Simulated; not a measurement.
A periodic model of partly ordered In10Ga10Zn10O40 on rock-salt TiN (001): Atoms 1 to 72 are the crystal's; the lateral cell is the crystal's, and c was relaxed. No test for moments was run.

```
CELL_PARAMETERS angstrom
      9.00900     0.00000     0.00000
      0.00000     9.00900     0.00000
      0.00000     0.00000    20.36890
ATOMIC_POSITIONS crystal
  N  0.01137 0.03652 0.01252
  N  0.01268 0.37114 0.01481
  N  0.00967 0.70267 0.01145
  N  0.34271 0.03524 0.01344
  N  0.34145 0.37056 0.01274
  N  0.34348 0.70219 0.01183
  N  0.67707 0.03730 0.01444
  N  0.67809 0.36738 0.01387
  N  0.67694 0.70317 0.01069
  N  0.17782 0.20153 0.11417
  N  0.17820 0.53649 0.11338
  N  0.17743 0.86804 0.11309
  N  0.51170 0.20171 0.11455
  N  0.51177 0.53542 0.11468
  N  0.51136 0.86812 0.11380
  N  0.84519 0.20174 0.11490
  N  0.84458 0.53589 0.11417
  N  0.84480 0.86872 0.11396
  N  0.01213 0.03416 0.22173
  N  0.01267 0.36781 0.22171
  N  0.01223 0.70144 0.22106
  N  0.34566 0.03380 0.22135
  N  0.34671 0.36726 0.22106
  N  0.34590 0.70131 0.22044
  N  0.67884 0.03433 0.22273
  N  0.68015 0.36767 0.22208
  N  0.67927 0.70158 0.22167
  N  0.18111 0.20209 0.32139
  N  0.18285 0.53024 0.32089
  N  0.17802 0.86595 0.32181
  N  0.51361 0.20019 0.32214
  N  0.51578 0.53280 0.32070
  N  0.51383 0.86645 0.32236
  N  0.84760 0.19976 0.32436
  N  0.84638 0.53602 0.32095
  N  0.84446 0.86722 0.32294
  Ti 0.17675 0.20338 0.01085
  Ti 0.17529 0.53886 0.01093
  Ti 0.17649 0.86621 0.00849
  Ti 0.51098 0.19657 0.01078
  Ti 0.51043 0.53710 0.01434
  Ti 0.51025 0.87076 0.00668
  Ti 0.84572 0.20322 0.00900
  Ti 0.84696 0.53913 0.99994
  Ti 0.84028 0.87120 0.99684
  Ti 0.00995 0.03356 0.11623
  Ti 0.01030 0.37076 0.11672
  Ti 0.00825 0.70274 0.11580
  Ti 0.34457 0.03383 0.11616
  Ti 0.34392 0.36809 0.11552
  Ti 0.34459 0.70329 0.11544
  Ti 0.67944 0.03352 0.11714
  Ti 0.68117 0.36851 0.11637
  Ti 0.68081 0.70338 0.11610
  Ti 0.18142 0.20162 0.21858
  Ti 0.18133 0.53351 0.21878
  Ti 0.17873 0.86729 0.21834
  Ti 0.51105 0.20087 0.21922
  Ti 0.51220 0.53374 0.21819
  Ti 0.51227 0.86791 0.21902
  Ti 0.84622 0.20015 0.22006
  Ti 0.84599 0.53634 0.22038
  Ti 0.84441 0.86786 0.21984
  Ti 0.01245 0.03195 0.32837
  Ti 0.02086 0.36455 0.32576
  Ti 0.01167 0.70533 0.32850
  Ti 0.34261 0.03208 0.33069
  Ti 0.35405 0.36378 0.33493
  Ti 0.35031 0.69959 0.33167
  Ti 0.67593 0.03206 0.32852
  Ti 0.68038 0.37022 0.32873
  Ti 0.67855 0.70181 0.32807
  In 0.54163 0.69540 0.86194
  In 0.50143 0.55005 0.48348
  In 0.72367 0.96954 0.82043
  In 0.82719 0.05867 0.63144
  In 0.26193 0.06705 0.60404
  In 0.08584 0.98354 0.72661
  In 0.85397 0.19567 0.45333
  In 0.67592 0.34729 0.88369
  In 0.13807 0.37772 0.57961
  In 0.49205 0.10820 0.75078
  Ga 0.57032 0.81716 0.62127
  Ga 0.04638 0.65292 0.68462
  Ga 0.33627 0.36561 0.89205
  Ga 0.37039 0.67682 0.70992
  Ga 0.24366 0.35408 0.74207
  Ga 0.16669 0.92034 0.46583
  Ga 0.17106 0.71065 0.84579
  Ga 0.85453 0.54472 0.44446
  Ga 0.79565 0.40918 0.59421
  Ga 0.71799 0.57702 0.73757
  Zn 0.46633 0.16720 0.46284
  Zn 0.27069 0.75692 0.55560
  Zn 0.33687 0.02663 0.87922
  Zn 0.01199 0.04571 0.88645
  Zn 0.86820 0.27857 0.74347
  Zn 0.52028 0.28523 0.61601
  Zn 0.01294 0.38120 0.87417
  Zn 0.94730 0.73612 0.57976
  Zn 0.65935 0.86967 0.48263
  Zn 0.17838 0.53348 0.44164
  O  0.05954 0.75141 0.76859
  O  0.92716 0.07208 0.79471
  O  0.46372 0.12798 0.55497
  O  0.86100 0.21496 0.91310
  O  0.77534 0.86570 0.56929
  O  0.84695 0.51516 0.91148
  O  0.66557 0.05117 0.42909
  O  0.38033 0.36440 0.42601
  O  0.00757 0.38338 0.42290
  O  0.18310 0.21104 0.91117
  O  0.50043 0.88890 0.91193
  O  0.86902 0.53448 0.67742
  O  0.50446 0.50604 0.91404
  O  0.87428 0.22330 0.55367
  O  0.61990 0.97541 0.67558
  O  0.18077 0.53087 0.90084
  O  0.16689 0.87419 0.90501
  O  0.34489 0.82564 0.64662
  O  0.35020 0.68270 0.41936
  O  0.89971 0.54267 0.53649
  O  0.05567 0.35407 0.77848
  O  0.60157 0.44343 0.56374
  O  0.28277 0.02751 0.78448
  O  0.36205 0.23615 0.68163
  O  0.22706 0.53097 0.68968
  O  0.56428 0.64039 0.68117
  O  0.50080 0.76991 0.53627
  O  0.01269 0.03016 0.42427
  O  0.83878 0.89469 0.90938
  O  0.49109 0.20964 0.91390
  O  0.01226 0.68483 0.42121
  O  0.71447 0.73212 0.79879
  O  0.70759 0.38330 0.42476
  O  0.72955 0.27193 0.66368
  O  0.38908 0.35024 0.80430
  O  0.26918 0.54514 0.53052
  O  0.68736 0.68098 0.42800
  O  0.35582 0.69706 0.80068
  O  0.32715 0.02336 0.42152
  O  0.71264 0.40233 0.78672
```

The numbers are results of PBE, scalar-relativistic without spin-orbit coupling (plane waves to 420 eV, PAW), not measurements.

The film was packed at random, melted and quenched by ab initio MD while the crystal's atoms were held, annealed with the faces free, and all was then relaxed with DFT. The hot cell started wider than the set density and was brought back towards it in steps. It is a model cell: composition and starting density were chosen by hand. No dispersion term was used.

Neighbours within N-N 1.70 Å, N-Ti 2.52 Å, N-In 2.56 Å, N-Ga 2.32 Å, N-Zn 2.32 Å, N-O 1.64 Å, Ti-Ti 3.12 Å, Ti-In 3.12 Å, Ti-Ga 2.90 Å, Ti-Zn 2.90 Å, Ti-O 2.49 Å, In-In 3.12 Å, In-Ga 2.90 Å, In-Zn 2.90 Å, In-O 2.90 Å, Ga-Ga 2.68 Å, Ga-Zn 2.68 Å, Ga-O 2.34 Å, Zn-Zn 2.68 Å, Zn-O 2.52 Å, O-O 1.58 Å count as bonded. Two cations that share two anions don't count as bonded, nor two that share one unless they lie closer than Ti-Ti 3.04 Å, Ti-In 3.04 Å, Ti-Ga 2.82 Å, Ti-Zn 2.82 Å, In-In 3.04 Å, In-Ga 2.82 Å, In-Zn 2.82 Å, Ga-Ga 2.61 Å, Ga-Zn 2.61 Å, Zn-Zn 2.61 Å.

Which bonds join crystal and film, and how many per nm² of interface (two interfaces a cell)?

Ti-O: 18 (11.1 per nm²).

Give the coordination and bond lengths of the film's atoms.


| Property | Value |
|---|---|
| Mean coordination of In by anions | 4.30 (2 with 3, 5 with 4, 2 with 5, 1 with 7); 8 close contacts or bonds to cations besides |
| Mean coordination of Ga by anions | 4.10 (1 with 2, 1 with 3, 4 with 4, 4 with 5); 2 close contacts or bonds to cations besides |
| Mean coordination of Zn by anions | 4.10 (1 with 2, 1 with 3, 4 with 4, 4 with 5); 2 close contacts or bonds to cations besides |
| Mean coordination of O | 3.58 (18 with 3, 21 with 4, 1 with 5) |
| Mean In-O bond | 2.267 Å (spread 0.210 Å, 43 counted) |
| Mean Ga-O bond | 1.944 Å (spread 0.080 Å, 41 counted) |
| Mean Zn-O bond | 2.075 Å (spread 0.106 Å, 41 counted) |
| Mean In-In close contact | 3.007 Å (spread 0.113 Å, 4 counted) |
| Bond angle at In | mean 104.6°, spread 26.8° |
| Bond angle at Ga | mean 108.4°, spread 21.8° |
| Bond angle at Zn | mean 107.3°, spread 22.0° |
| Bond angle at O | mean 110.4°, spread 16.9° |
